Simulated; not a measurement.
The complex S vacancy + S vacancy in monolayer 1H MoS2 (the S site; S 3.13 Å away, along c) and its isolated parts, neutral cells.

Computed with PBE, PAW (plane waves to 420 eV). Cell and caveats: 48-site cell; 3×3×1 Γ-centred k-points; finite-size errors of tenths of an eV.

```tsv
defect	charge	E_f, elements as references (eV)
S vacancy	0	2.68
S vacancy	0	2.68
```

Task: Is the neutral complex bound against its neutral parts, and by how much?

Result: The complex has E_f = 5.385 eV: 2.684 + 2.684 − 5.385 = -0.02 eV, within the error of this cell, so no clear binding.
